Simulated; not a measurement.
**A computed series for PbTiO3: point defects**

Base system: a 15-atom supercell of PbTiO₃ in the cubic perovskite structure (space group Pm-3m, No. 221) at its relaxed geometry.

```
PbTiO3
1.0
    3.96644    -3.96644    -3.96644
    0.00000     3.96644    -3.96644
    3.96644     0.00000     3.96644
Pb Ti O
3 3 9
Direct
  0.00000   0.00000   0.00000
  0.66667   0.66667   0.33333
  0.33333   0.33333   0.66667
  0.83333   0.33333   0.66667
  0.50000   0.00000   0.00000
  0.16667   0.66667   0.33333
  0.66667   0.16667   0.33333
  0.33333   0.83333   0.66667
  0.00000   0.50000   0.00000
  0.00000   0.50000   0.50000
  0.66667   0.16667   0.83333
  0.33333   0.83333   0.16667
  0.00000   0.00000   0.50000
  0.66667   0.66667   0.83333
  0.33333   0.33333   0.16667
```

One neutral defect a cell, atoms relaxed at fixed cell.

Calculations: Kohn–Sham DFT with the PBE functional, run with PAW and 420 eV plane waves, no spin-orbit coupling.

```tsv
case	pressure	largest displacement of a host atom from its site in the perfect cell	energy gained by relaxation
perfect supercell	0.0 GPa	–	–
Ti vacancy	___	___	–
Re on a Ti site, symmetric start	2.4 GPa	0.21 Å	0.10 eV
O on a Ti site (antisite), symmetric start	-0.5 GPa	0.28 Å	0.29 eV
Ti on a O site (antisite), symmetric start	13.8 GPa	0.43 Å	1.87 eV
```

Problem. Complete the table.

Solution. 
- Ti vacancy, pressure: 6.2 GPa
- Ti vacancy, largest displacement of a host atom from its site in the perfect cell: 1.14 Å

Other magnetic orders, which the real material may have, were not ruled out. In so small a cell the defect repeats every few ångströms: this is an ordered compound, not a dilute defect. The mesh was chosen for an insulator and is coarse for the gapless case. Defects with a symmetric start kept the site's symmetry and may sit on a saddle; the others started slightly shaken. Seeded moments were not kept for Re on a Ti site and O on a Ti site (antisite). No Hubbard U is applied, and correlation can decide whether such a compound is a metal. Spin-polarised in the final run: Ti vacancy, Re on a Ti site, O on a Ti site (antisite) and Ti on a O site (antisite); the other runs are not. Many cubic perovskites are stable only at high temperature; tilts and polar distortions of the perfect cell were not tested. The Ti vacancy's shaken start left its cell free to take up such distortions, so its largest displacement can include the host's own instability and is not comparable with those from symmetric starts. This is not the structure that PbTiO3 has at room temperature and ambient pressure.
